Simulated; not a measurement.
# BaZrO3: point defects

The reference is a 20-atom supercell of BaZrO3 in the cubic perovskite structure (space group Pm-3m, No. 221) at its relaxed geometry.

```xyz
20
Lattice="4.2050 -4.2050 -4.2050 -4.2050 4.2050 -4.2050 4.2050 4.2050 4.2050" Properties=species:S:1:pos:R:3 pbc="T T T"
Ba     0.0000     0.0000    -4.2050
Ba     0.0000     0.0000     0.0000
Ba     0.0000     4.2050     0.0000
Ba     4.2050     0.0000     0.0000
Zr     2.1025     2.1025    -2.1025
Zr     2.1025     2.1025     2.1025
Zr     2.1025     6.3075     2.1025
Zr     6.3075     2.1025     2.1025
O      0.0000     2.1025    -2.1025
O      4.2050    -2.1025    -2.1025
O      4.2050     2.1025    -2.1025
O      4.2050     2.1025     2.1025
O      2.1025     2.1025    -4.2050
O      2.1025     2.1025     0.0000
O      2.1025     6.3075     0.0000
O      6.3075     2.1025     0.0000
O      2.1025     0.0000    -2.1025
O     -2.1025     4.2050    -2.1025
O      2.1025     4.2050     2.1025
O      2.1025     4.2050    -2.1025
```

One neutral defect a cell, atoms relaxed at fixed cell.

Calculations: r2SCAN (plane waves to 500 eV, PAW, no spin-orbit coupling).

```tsv
case	gap of the supercell	total moment of the cell	largest displacement of a host atom from its site in the perfect cell	pressure
perfect supercell	3.73 eV	–	–	0.0 GPa
Se on a O site, symmetric start	2.92 eV	0.0 μB	0.22 Å	13.3 GPa
O on a Zr site (antisite), symmetric start	zero	0.0 μB	0.07 Å	-1.3 GPa
S on a O site, symmetric start	3.11 eV	0.0 μB	0.19 Å	9.9 GPa
Na on a Ba site	zero	1.0 μB	0.08 Å	-1.2 GPa
Li interstitial (started 2.10 Å from the nearest host atom), symmetric start	zero	0.4 μB	0.34 Å	3.7 GPa
```

The magnetic state is the one reached from the starting moments; the real material's order can differ, and small cells can't hold many antiferromagnetic ones. In so small a cell the defect repeats every few ångströms: this is an ordered compound, not a dilute defect. The mesh was chosen for an insulator and is coarse for the gapless case. Defects with a symmetric start kept the site's symmetry and may sit on a saddle; the others started slightly shaken. The zero total moment of O on a Zr site doesn't mean a non-magnetic state: local moments remain and cancel (absolute moment 3.8 μB per cell).

The program is a quantum-chemistry and plane-wave code.
